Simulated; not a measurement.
SrO: Be on a Sr site

The parent structure is a 16-atom supercell of SrO in the rock salt structure (space group Fm-3m, No. 225; a = 5.195 Å) at its relaxed geometry.

Now apply this change: one Sr atom is replaced by Be, atoms relaxed at fixed cell, starting from a slightly rattled geometry.

Calculations: unnamed code, PBE, PAW, cutoff 420 eV, spin-orbit coupling left out. Γ-centred 4×4×4 mesh, Fermi–Dirac width 0.01 eV.

The pressure goes from zero to -1.9 GPa and the largest displacement of a host atom from its site in the perfect cell is 0.58 Å. The shift of the substituted atom off its lattice site comes out as 1.26 Å.

In so small a cell the defect repeats every few ångströms: this is an ordered compound, not a dilute defect. Seeded moments were not kept for Be on a Sr site. The defect cell is spin-polarised and ends with 0.0 μB.
